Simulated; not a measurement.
Time series of an NVE run of AlN (zinc blende; a metastable form), cell Al32N32, started from the crystal, held near 4 GPa [in the run: it stayed crystalline; density 3.24 g/cm³]. Computed with PBE (plane waves, PAW). Free energies are counted from the first row's. On the run's last frame a denser k-mesh moved the forces by 0.012 eV/Å rms, the static pressure by 0.13 GPa and the free energy by -15 meV/atom, which is about how far such values are converged.

```
t (fs)  F − F0 (eV)  E_kin (eV)  P (GPa)  gap at the supercell's Γ (eV)
------  -----------  ----------  -------  -----------------------------
0.0           0.000       2.402     3.91                           2.99
52.0          0.123       2.280     3.99                           3.04
104.0        -0.103       2.504     3.85                           3.08
156.0        -0.081       2.483     3.94                           3.01
208.0        -0.283       2.684     3.97                           3.02
260.0        -0.063       2.464     3.84                           3.06
312.0        -0.184       2.585     3.87                           3.11
364.0        -0.477       2.877     3.94                           3.11
416.0        -0.005       2.407     3.80                           2.97
468.0         0.023       2.378     3.84                           3.09
520.0        -0.023       2.425     3.83                           3.03
572.0        -0.474       2.874     3.83                           3.13
624.0        -0.138       2.539     3.94                           3.09
676.0        -0.121       2.522     3.77                           3.03
728.0        -0.451       2.851     3.89                           3.06
780.0        -0.243       2.644     3.96                           3.01
832.0        -0.500       2.899     3.66                           3.11
884.0        -0.183       2.584     3.86                           3.09
936.0        -0.358       2.758     3.87                           3.08
988.0        -0.189       2.590     3.77                           3.00
1040.0       -0.231       2.632     3.93                           3.06
1092.0       -0.417       2.817     3.84                           3.08
1144.0       -0.059       2.460     3.92                           3.04
1196.0       -0.110       2.510     3.94                           3.09
1248.0        0.193       2.208     3.81                           3.03
1300.0       -0.142       2.541     3.85                           3.04
1352.0       -0.363       2.762     3.89                           3.03
1404.0        0.016       2.385     3.78                           3.00
1456.0       -0.374       2.773     3.83                           3.08
1508.0       -0.191       2.591     3.94                           3.06
1560.0       -0.372       2.771     3.81                           3.13
1612.0       -0.237       2.636     3.75                           3.03
1664.0       -0.242       2.642     3.84                           3.03
1716.0       -0.349       2.748     3.83                           3.09
1768.0        0.032       2.367     3.84                           3.07
1820.0       -0.188       2.587     3.73                           3.05
1872.0        0.087       2.314     4.00                           2.97
1924.0       -0.156       2.555     3.87                           3.07
1976.0        0.032       2.367     3.84                           3.08
2028.0       -0.197       2.596     3.92                           3.08
2080.0       -0.388       2.787     3.89                           3.10
2132.0        0.003       2.399     4.03                           3.09
2184.0       -0.231       2.629     3.86                           3.05
2236.0       -0.181       2.580     3.79                           3.05
2288.0       -0.265       2.664     3.99                           3.08
2340.0        0.082       2.318     3.98                           3.06
2392.0        0.210       2.190     3.82                           3.02
2444.0        0.011       2.388     3.98                           3.04
2496.0       -0.298       2.697     3.94                           3.05
2548.0       -0.384       2.782     3.83                           3.13
2600.0        0.104       2.296     3.87                           3.07
2652.0       -0.385       2.783     3.75                           3.07
```

Q: Estimate the mean temperature and pressure of the run and judge its energy conservation.

A: With 3N − 3 = 189 degrees of freedom, T = 2⟨E_kin⟩/((3N − 3)k_B) = 313 K over all steps; mean pressure 3.88 ± 0.01 GPa; F + E_kin drifts by -0.02 meV/atom per ps, negligible against the kinetic energy of 40 meV/atom. The gap at the supercell's Γ point averages 3.06 eV.
